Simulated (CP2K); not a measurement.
Relaxation of the atoms of LaS2 (Pnma, 24 atoms in the cell) at several settings

```
CELL_PARAMETERS angstrom
      8.09955     0.00000     0.00000
      0.00000    16.24943     0.00000
      0.00000     0.00000     4.11976
ATOMIC_POSITIONS crystal
  La 0.12982 0.38831 0.21779
  La 0.87018 0.61169 0.78221
  La 0.37018 0.61169 0.71779
  La 0.62982 0.38831 0.28221
  La 0.62982 0.11169 0.28221
  La 0.37018 0.88831 0.71779
  La 0.87018 0.88831 0.78221
  La 0.12982 0.11169 0.21779
  S  0.37464 0.43275 0.73852
  S  0.62536 0.56725 0.26148
  S  0.12536 0.56725 0.23852
  S  0.87464 0.43275 0.76148
  S  0.87464 0.06725 0.76148
  S  0.12536 0.93275 0.23852
  S  0.62536 0.93275 0.26148
  S  0.37464 0.06725 0.73852
  S  0.39371 0.25000 0.14076
  S  0.60629 0.75000 0.85924
  S  0.10629 0.75000 0.64076
  S  0.89371 0.25000 0.35924
  S  0.09859 0.25000 0.66093
  S  0.90141 0.75000 0.33907
  S  0.40141 0.75000 0.16093
  S  0.59859 0.25000 0.83907
```

Base: CP2K with PBEsol, GPW, DZVP-MOLOPT-SR-GTH basis, GTH-PBE potentials (GTH_POTENTIALS). Its settings: CUTOFF = 500 Ry; REL_CUTOFF = 50 Ry; KPOINTS/SCHEME = MONKHORST-PACK 2 1 4; GAMMA_CENTERED = T; XC_FUNCTIONAL = PBE:PBESOL; La/BASIS_SET = DZVP-MOLOPT-SR-GTH; La/POTENTIAL = GTH-PBE-q11; S/BASIS_SET = DZVP-MOLOPT-SR-GTH; S/POTENTIAL = GTH-PBE-q6; METHOD = GPW; EPS_DEFAULT = 1e-10; NGRIDS = 5; SCF_GUESS = ATOMIC; EPS_SCF = 1e-06; MAX_SCF = 100; ADDED_MOS = 29; MIXING/METHOD = BROYDEN_MIXING; MIXING/ALPHA = 0.4; MIXING/NBUFFER = 12. Starting volume 22.59 Å³ per atom.

Each line gives the change from the base single point and the result (MAX_FORCE and RMS_FORCE in hartree/bohr; the cell was held fixed):

- atoms moved at random; EPS_SCF: 1e-06 → 1e-07; EXTRAPOLATION: default → USE_GUESS; MAX_FORCE: default → 0.00058; RMS_FORCE: default → 0.00039: pressure -0.33 GPa; largest force (vector length) 0.007 eV/Å; relaxation steps 12; free energy against the base single point -2.9 meV/atom.
- atoms moved at random; EPS_SCF: 1e-06 → 1e-07; EXTRAPOLATION: default → USE_GUESS; MAX_FORCE: default → 0.0019; RMS_FORCE: default → 0.0013: pressure -0.33 GPa; largest force (vector length) 0.007 eV/Å; relaxation steps 12; free energy against the base single point -2.9 meV/atom.
- atoms moved at random; EPS_SCF: 1e-06 → 0.001; EXTRAPOLATION: default → USE_GUESS; MAX_FORCE: default → 0.00058; RMS_FORCE: default → 0.00039: pressure -0.32 GPa; largest force (vector length) 0.006 eV/Å; relaxation steps 12; free energy against the base single point -18.4 meV/atom. This lower energy is an artefact of the loose SCF threshold, not a more stable structure: pressure and largest force hardly differ from those of the tight runs.

The starting cell comes from a database of computed structures (which also holds hypothetical and non-ambient phases and stackings), without a prior relaxation at this level. Its lattice was rescaled by a random factor within 2.5 % of one. Values carry the incompleteness of an atom-centred basis. The potentials were made for another functional than the one used.
